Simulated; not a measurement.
## Converging the k-point mesh at a smearing width of 0.02 eV: HfB2 (P6mm, 3 atoms in the cell)

```
HfB2
1.0
    1.57471    -2.72748     0.00000
    1.57471     2.72748     0.00000
    0.00000     0.00000     3.49044
Hf B
1 2
Direct
  0.00000   0.00000   0.01432
  0.33333   0.66667   0.50000
  0.66667   0.33333   0.50000
```

Level of theory: PBE, PAW files (plane waves).

Base settings: basis.ecutwfc = 420 eV; kpoints.mp_grid.grid = 12 12 10; hamiltonian.xc = pbe; hamiltonian.pseudopotentials = {kind: paw} (the program's default PAW files); scf.occupations.method = gaussian; scf.occupations.width = 0.1 eV.

In this ladder: scf.occupations.width = 0.02 eV.

Only quantities that move along the ladder and can be compared are tabulated.

The count of work is k-points × plane waves × bands × iterations; it is no time. 

The starting cell has typed, rounded lattice constants, without a prior relaxation at this level. Its lattice was rescaled by up to half a per cent. One atom was moved a little off its site on purpose. The program's pressure includes its estimate of the finite-basis (Pulay) stress.

Steps (kpoints.mp_grid.grid): 4 4 4; 5 5 4; 6 6 5; 7 7 6; 9 9 7; 11 11 9; 13 13 10; 16 16 13; 19 19 15; 23 23 18; 28 28 22.

Q: What is the coarsest kpoints.mp_grid.grid that holds the free energy within 1 meV/atom of the last step, with all finer ones?

A: 13 13 10, at 0.13 of the last step's count of work; the step before is off by 1.7 meV/atom.

Q: What is the coarsest kpoints.mp_grid.grid that holds the forces within 0.02 eV/Å of the last step, with all finer ones?

A: 7 7 6, at 0.033 of the last step's count of work; the step before is off by 0.051 eV/Å.

Q: What is the coarsest kpoints.mp_grid.grid that holds the pressure within 0.1 GPa of the last step, with all finer ones?

A: 7 7 6, at 0.033 of the last step's count of work; the step before is off by 0.20 GPa.

| kpoints.mp_grid.grid | free energy less the last step's (meV/atom) | pressure (GPa) | largest difference of a force vector from the last step's (eV/Å) | count of work / last |
|---|---|---|---|---|
| 4 4 4 | 9.48 | -0.62 | 0.051 | 0.013 |
| 5 5 4 | 7.71 | -0.44 | 0.047 | 0.016 |
| 6 6 5 | 16.05 | -0.41 | 0.051 | 0.022 |
| 7 7 6 | 1.90 | -0.60 | 0.013 | 0.033 |
| 9 9 7 | 3.73 | -0.56 | 0.004 | 0.050 |
| 11 11 9 | -1.67 | -0.63 | 0.001 | 0.083 |
| 13 13 10 | -0.25 | -0.60 | 0.011 | 0.13 |
| 16 16 13 | -0.51 | -0.63 | 0.002 | 0.22 |
| 19 19 15 | -0.08 | -0.61 | 0.000 | 0.33 |
| 23 23 18 | 0.17 | -0.61 | 0.000 | 0.58 |
| 28 28 22 | 0.00 | -0.61 | 0.000 | 1.0 |

Keys are those of the program.
